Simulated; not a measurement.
Here is the system:

End structure of Cl on the 1x1 (100) surface of rock-salt TiC (cut with top plane C + Ti), one in a 1x1 cell, started at the site 'bridge C-Ti (span 2.2 Å)':

```
CELL_PARAMETERS angstrom
      3.06391     0.00000     0.00000
      0.00000     3.06391     0.00000
      0.00000     0.00000    25.50000
ATOMIC_POSITIONS crystal
  C  0.00000 0.00000 0.37102
  Ti 0.50000 0.50000 0.37574
  C  0.50000 0.50000 0.45751
  Ti 0.00000 0.00000 0.45820
  C  0.00019 0.00019 0.54191
  Ti 0.49922 0.49922 0.54329
  C  0.50037 0.50037 0.62586
  Ti 0.99976 0.99976 0.63104
  Cl 0.00057 0.00057 0.72193
```

Set-up: 9 atoms, 6.6 Å thick at the start under the adsorbate (thin: gaps and levels are the slab's own); mesh 10x10x1; 0.1 eV smearing; dipole correction on; 4 atoms held, the rest relaxed; start symmetry kept, larger cells not searched; no spin, no spin-orbit, no U, no dispersion correction. At the end it is bonded to Ti. In PBE it is, or lies within 0.03 eV of, the lowest of the starts that converged.

A negative adsorption energy means that the adsorbate is more stable on the surface than in its reference.

Question: What work function of the top face does PBE give?

Answer: 7.06 eV

Question: What is the computed adsorption energy against ½ Cl2(g) (PBE)?

Answer: -0.36 eV

Question: What is the computed change of the step from the bottom to the top vacuum level, against the clean slab (PBE)?

Answer: 2.57 eV

Question: What change of the work function does PBE give?

Answer: 2.61 eV
